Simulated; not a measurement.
We consider cubic perovskite BaZrO3, described by PBE0 (plane waves, PAW).

Settings: plane-wave cutoff 460 eV, 6×6×6 k mesh, Fermi–Dirac smearing 0.01 eV, scalar-relativistic PAW data made under PBE.

A third-order Birch–Murnaghan fit to the energies gives V0 = 14.733 Å³/atom, B0 = 166 GPa, B′ = 4.3.

| V (Å³/atom) | P (GPa) |
|---|---|
| 13.988 | ___ |
| 14.356 | ___ |
| 14.805 | ___ |
| 15.093 | ___ |
| 15.461 | -7.20 |

Problem. Estimate the withheld pressures from this fit; the answers are the runs' own values.

Solution. 
- 13.988, P (GPa): 9.62
- 14.356, P (GPa): 4.54
- 14.805, P (GPa): -0.80
- 15.093, P (GPa): -3.80

The formula P = (3/2) B0 (x^(7/3) − x^(5/3)) [1 + (3/4)(B′ − 4)(x^(2/3) − 1)] with x = V0/V meets the computed pressures within 0.02 GPa when these rounded values are put in.

Measured, for comparison: bulk modulus 189 GPa (temperature not stated, not corrected to a static lattice; as tabulated in Sepliarsky et al. (2023), arXiv:2212.03924); equilibrium volume per atom 14.72 Å³/atom (temperature not stated, not corrected to a static lattice; as tabulated in Evaestov et al. (2010), arXiv:1010.1170). Computed (rounded) less measured: bulk modulus -12 %, equilibrium volume per atom +0.1 %.

Spin–orbit coupling is not included.

The computed numbers hold no vibrational or temperature effects.
